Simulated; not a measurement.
The parent structure is SrTe in the rock salt structure (space group Fm-3m, No. 225; a = 6.607 Å). Axes: x, y, z lie along the cube axes.

The change: uniaxial strain ε_xx = −0.58 %, all other strain components held at zero, atoms relaxed at fixed cell.

Levels (PAW): PBEsol (420 eV, no SOC); PBEsol+SOC (420 eV, noncollinear with spin-orbit coupling).

The geometry is relaxed with PBEsol.

| Property | Value |
|---|---|
| PBEsol valence-band top at Γ | 0.00, -0.01, -0.01 eV |
| PBEsol band gap | 1.55 eV |
| PBEsol smallest direct gap | 2.31 eV |
| PBEsol gap character | indirect, Γ → M |

With PBEsol+SOC at the same geometry, the valence-band top at Γ (three highest Kramers pairs, from the VBM) goes from 0.00, -0.01, -0.01 eV to 0.00, -0.01, -0.90 eV; the band gap decreases by 0.283 eV, from 1.55 eV to 1.26 eV; the smallest direct gap shrinks by 0.25 eV (2.31 eV → 2.06 eV); the gap character is still indirect, Γ → M.

Single points use the geometry relaxed with PBEsol. Differences between runs with and without spin-orbit coupling are approximate. Spin-orbit coupling, missing from the scalar runs, can matter with Te. Whether these cells are dynamically stable was not tested. k-point labels follow each cell's own Brillouin zone.
